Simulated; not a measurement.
Start of a relaxation of In(P,Bi) alloy cell BiIn8P7 (zinc blende start), prepared with a machine-learned potential:

```
CELL_PARAMETERS angstrom
      0.00000     6.07160     6.07160
      6.07160     0.00000     6.07160
      6.07160     6.07160     0.00000
ATOMIC_POSITIONS crystal
  In 0.00098 0.00098 0.00098
  In 0.00098 0.00098 0.49706
  In 0.00098 0.49706 0.00098
  In 0.03161 0.48946 0.48946
  In 0.49706 0.00098 0.00098
  In 0.48946 0.03161 0.48946
  In 0.48946 0.48946 0.03161
  In 0.48946 0.48946 0.48946
  P  0.12500 0.12500 0.12500
  P  0.12156 0.12156 0.62844
  P  0.12156 0.62844 0.12156
  P  0.12156 0.62844 0.62844
  P  0.62844 0.12156 0.12156
  P  0.62844 0.12156 0.62844
  P  0.62844 0.62844 0.12156
  Bi 0.62500 0.62500 0.62500
```

Calculation: PBE (plane waves to 420 eV, PAW). Scalar-relativistic, without spin–orbit coupling. Its k-point mesh 4×4×4, Fermi–Dirac width 0.01 eV.

Held fixed: nothing of the cell; free forces relaxed under 0.03 eV/Å.

### Question
What does it relax into, and how much energy is released?

### Answer
The energy falls by 0.078 eV, and the end has space group F-43m, which the start had and the run cannot lower.

```
CELL_PARAMETERS angstrom
      0.00000     6.07151     6.07151
      6.07151     0.00000     6.07151
      6.07151     6.07151     0.00000
ATOMIC_POSITIONS crystal
  In 0.00059 0.00059 0.00059
  In 0.00059 0.00059 0.49823
  In 0.00059 0.49823 0.00059
  In 0.02461 0.49180 0.49180
  In 0.49823 0.00059 0.00059
  In 0.49180 0.02461 0.49180
  In 0.49180 0.49180 0.02461
  In 0.49180 0.49180 0.49180
  P  0.12500 0.12500 0.12500
  P  0.12429 0.12429 0.62571
  P  0.12429 0.62571 0.12429
  P  0.12429 0.62571 0.62571
  P  0.62571 0.12429 0.12429
  P  0.62571 0.12429 0.62571
  P  0.62571 0.62571 0.12429
  Bi 0.62500 0.62500 0.62500
```
